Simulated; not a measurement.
Consider the formation energy of RbSr2PdO3 (P4/mmm) from the elements. Reaction: Rb (bcc) + Pd (fcc) + 2 Sr (fcc) + 3/2 O2 (gas) → RbSr2PdO3 (P4/mmm). The sign is products less reactants. The value is per atom of the solid.

RbSr2PdO3 (P4/mmm), 7 atoms in the cell; this is a structure built by hand that this text hasn't matched to a measured one; metallic (partly filled levels) with PBE, k-point mesh 8×8×4 on the run's own vectors.
```yaml
crystal:
  lattice:
    - [4.33950, 0.00000, 0.00000]
    - [0.00000, 4.33950, 0.00000]
    - [0.00000, 0.00000, 7.62854]
  atoms:
    - { symbol: Pd, position: [0.00000, 0.00000, 0.00000] }
    - { symbol: O, position: [0.50000, 0.00000, 0.00000] }
    - { symbol: O, position: [0.00000, 0.50000, 0.00000] }
    - { symbol: Sr, position: [0.50000, 0.50000, 0.19344] }
    - { symbol: Sr, position: [0.50000, 0.50000, 0.80656] }
    - { symbol: O, position: [0.50000, 0.50000, 0.50000] }
    - { symbol: Rb, position: [0.00000, 0.00000, 0.50000] }
```

Rb (bcc, Im-3m), 1 atom in the cell, k-point mesh 16×16×16 on the run's own vectors. Conventional cell: a = b = c = 5.668 Å, α = β = γ = 90.00°.

Pd (fcc, Fm-3m), 1 atom in the cell, k-point mesh 26×26×26 on the run's own vectors. Conventional cell: a = b = c = 3.946 Å, α = β = γ = 90.00°.

Sr (fcc, Fm-3m), 1 atom in the cell, k-point mesh 18×18×18 on the run's own vectors. Conventional cell: a = b = c = 6.0386 Å, α = β = γ = 90.00°.

An isolated O2 molecule (triplet) in a box of 11 × 11 × 13 Å.

Computed with an electronic-structure code (plane waves, PAW), the program's default PAW set, cutoff 420 eV, 500 eV for r2SCAN. The structures are at rest with PBE; other levels are single points on them. Neutral cells; Fermi-Dirac smearing of at most 0.10 eV in the solids, energies taken to zero width. The lattices are those relaxed with PBE, so at other levels the solids can be strained, which adds to the spread. A dispersion term (D3(BJ), or D4 for r2SCAN) was computed beside these levels and is taken off wherever the name lacks it. Nuclei at rest; no vibrational terms. No structure search was made; lower ones may exist.

Question: Give the value at the level PBE.

Answer: -1.62 eV/atom, for Rb (bcc) + Pd (fcc) + 2 Sr (fcc) + 3/2 O2 (gas) → RbSr2PdO3 (P4/mmm).

Question: How does the value move with the functional?

Answer: 
```csv
Functional,value (eV/atom),less PBE
r2SCAN,-1.79,-0.17
```

The levels span 0.17 eV/atom, from r2SCAN (-1.79) to PBE (-1.62).

The program is an electronic-structure code.
